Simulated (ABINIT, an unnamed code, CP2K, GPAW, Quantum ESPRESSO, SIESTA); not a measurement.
**Cl2 (Cmce, 4 atoms in the cell) computed with different codes at matched settings**

Self-consistent single point, at a second geometry (lattice scaled by 0.98). First geometry:

```
Cl2
1.0
    3.26421    -2.05747     0.00000
    3.26421     2.05747     0.00000
    0.00000     0.00000     8.40240
Cl
4
Direct
  0.88548   0.11452   0.60475
  0.11452   0.88548   0.39525
  0.61452   0.38548   0.10475
  0.38548   0.61452   0.89525
```

Shared settings, as the unnamed code writes them: kpoints.mp_grid.grid = 9 9 4; scf.occupations.method = fermi_dirac; scf.occupations.width = 0.02 eV. Potentials and cutoffs stand in the table.

| code | model | ΔF from the first geometry (meV/atom) | pressure (GPa) | largest force (eV/Å) | gap on the mesh (eV) | cutoff |
|---|---|---|---|---|---|---|
| ABINIT | PBE, PAW (JTH v2.0 PBE PAW) | 29.8 | 4.12 | 1.281 | 2.465 | 707 eV |
| SIESTA | GGA PBE, numerical atomic orbitals TZP, PseudoDojo PBE standard norm-conserving potentials (rewritten from UPF to PSML) | -1.0 | 1.18 | 2.161 | 2.497 | grid 400 Ry |
| unnamed code | PBE, default PAW files | 28.8 | 4.01 | 1.285 | 2.473 | 420 eV |
| GPAW | PBE, GPAW PAW datasets PBE (gpaw-data 1.0.1) | 30.5 | 4.05 | 1.374 | 2.471 | 600 eV |
| CP2K | PBE, GPW, DZVP-MOLOPT-SR-GTH basis, GTH-PBE potentials (GTH_POTENTIALS) | 28.8 | 4.03 | 1.384 | 2.359 | grid 400 Ry |
| Quantum ESPRESSO | PBE, SSSP 1.1.2 efficiency (PBE) pseudopotentials | 28.8 | 4.00 | 1.286 | 2.492 | 40 Ry |

Gaps are read on the mesh.

The spread over the programs that give each value: ΔF from the first geometry within 31.5 meV/atom; pressure within 2.94 GPa; largest force within 0.880 eV/Å; gap on the mesh within 0.138 eV.

SIESTA and CP2K use small atom-centred bases, whose incompleteness enters pressures, forces and empty levels differently from a plane-wave cutoff. The unnamed code's pressure is given at a fixed set of plane waves, as the other plane-wave codes print theirs. In the pressure, SIESTA (by 2.85) lies more than 1 GPa from the median of the plane-wave programs. In the force vectors, SIESTA (by 0.878), GPAW (by 0.091) and CP2K (by 0.101) lie more than 0.08 eV/Å from the median of the plane-wave programs.

The starting cell comes from a database of computed structures (which also holds hypothetical and non-ambient phases and stackings), without a prior relaxation at this level. For this run, on top of that: lattice scaled by 0.98.

Keys are those of the unnamed code.
